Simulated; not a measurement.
Functionals compared on O on the 1x1 (001) surface of tetragonal MoSi2 (cut with top plane Si), one in a 2x2 cell, started at the site 'bridge Si-Si (span 3.2 Å)', in the program (plane waves, PAW). The structure was relaxed with PBE; the other rows are single points on it, each with its references at the same level. Cutoff 420 eV (500 eV for r2SCAN).

Host crystal: tetragonal MoSi2, a metal or without a clear band gap (PBE).

Model: 25-atom slab, 6.3 Å thick at the start under the adsorbate (thin: gaps and levels are the slab's own), 5x5x1 mesh, Fermi-Dirac 0.1 eV, dipole correction, 12 atoms held, the rest relaxed; symmetry of the start imposed; no spin, no spin-orbit, no U, no dispersion correction. At the end it is bonded to 2 Si. In PBE it is, or lies within 0.03 eV of, the lowest of the starts that converged. These notes are the PBE run's. Adsorption energies are against ½ O2(g). A negative adsorption energy means that the adsorbate is more stable on the surface than in its reference.

| functional | adsorption energy (eV) | work function of the top face (eV) | change of the work function (eV) | rough cost of the single point |
|---|---|---|---|---|
| PBE | -2.71 | 4.80 | 0.36 | – |
| RPBE | (withheld) | (withheld) | (withheld) | very roughly 100 core-seconds |
| r2SCAN | -2.75 | 4.88 | 0.32 | about 3 core-minutes (a rough figure) |

**Question.** Complete the blanks.

**Answer.** 
- RPBE, adsorption energy (eV): -2.54
- RPBE, work function of the top face (eV): 4.71
- RPBE, change of the work function (eV): 0.34

The program is an electronic-structure code.
